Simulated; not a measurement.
**Parameter sweep on a (100) slab of Cu3N (cut from a parent of space group no. 221; 12 atoms in the cell)**

```xyz
12
Lattice="3.8395 0.0000 0.0000 0.0000 3.8395 0.0000 0.0000 0.0000 25.5368" Properties=species:S:1:pos:R:3 pbc="T T T"
Cu     0.0000     1.9198     9.9073
Cu     0.0000     0.0000     8.0000
Cu     1.9198     0.0000     9.9073
Cu     0.0000     1.9198    13.7221
Cu     0.0000     0.0000    11.8147
Cu     1.9198     0.0000    13.7221
Cu     0.0000     1.9198    17.5368
Cu     0.0000     0.0000    15.6294
Cu     1.9198     0.0000    17.5368
N      0.0000     0.0000     9.9073
N      0.0000     0.0000    13.7221
N      0.0000     0.0000    17.5368
```

Base run A: LDA (PW92), PAW files made with PBE run with an electronic-structure code, self-consistent single point.

Its settings: kpoints.mp_grid.grid = 7 7 1; hamiltonian.xc = lda; hamiltonian.pseudopotentials = {kind: paw} (the program's default PAW files); scf.occupations.method = methfessel_paxton; scf.occupations.width = 0.136 eV.

The starting cell comes from a database of computed structures (which also holds hypothetical and non-ambient phases and stackings), without a prior relaxation at this level. The slab is cut from that crystal, and its faces are unrelaxed. Its lattice was rescaled in the plane by a random factor within 2.5 % of one. Spin polarisation is off. The two faces of this cut differ, and no dipole correction was used.

Runs:
- B: hamiltonian.xc: lda → pbe [PBE]
- C: hamiltonian.xc: lda → pbesol [PBEsol]
- D: hamiltonian.xc: lda → rpbe [RPBE]
- E: hamiltonian.xc: lda → revpbe [revPBE]
- F: hamiltonian.xc: lda → blyp [BLYP]
- G: hamiltonian.xc: lda → r2scan [r2SCAN]

Task: What does run F change against A?

Result: The largest force goes from 0.973 to 0.394 eV/Å.

Task: What does run D change against A?

Result: The largest force goes from 0.973 to 0.382 eV/Å.

Task: What does run E change against A?

Result: The largest force goes from 0.973 to 0.380 eV/Å.

```csv
run,largest force (eV/Å)
A,0.973
B,0.375
C,0.553
D,0.382
E,0.380
F,0.394
G,0.466
```

Keys are those of the program.
